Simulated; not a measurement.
What electrons 7.0×10^20 cm⁻³ does to AlP

The parent structure is AlP in the zinc blende structure (space group F-43m, No. 216; a = 5.507 Å).

Perturbation: 0.0292 electrons added to each cell, a density of 7.0×10^20 cm⁻³, with a uniform compensating background at fixed cell and a 300 K Fermi–Dirac width.

Calculations: PBE (PAW, no spin-orbit coupling), earlier PAW set. k-mesh 24×24×24 (Γ-centred); smearing 0.0259 eV (Fermi–Dirac).

The gap between the host's bands decreases by 0.016 eV to 1.62 eV and the gap character stays indirect, Γ → X. The valley order stays X, L, Γ, and the valley energies (the lowest conduction-band minima on the path, energy above the VBM, named in the base's zone) go from X along ⟨100⟩ 1.63 eV; L along ⟨111⟩ 2.72 eV; Γ 3.09 eV to X along ⟨100⟩ 1.62 eV; L along ⟨111⟩ 2.72 eV; Γ 3.08 eV and the Fermi level relative to the doped band's edge (positive inside the band; to 0.05 eV) is +0.30 eV.

Cost of the whole job for the changed cell (relaxation, final SCF and bands): roughly 40 core-seconds.

Carriers are added with a uniform compensating background; total energy and stress of such cells depend on the potential's zero and are not compared; many-body gap narrowing is missing at this level. No phonon test of stability was made.
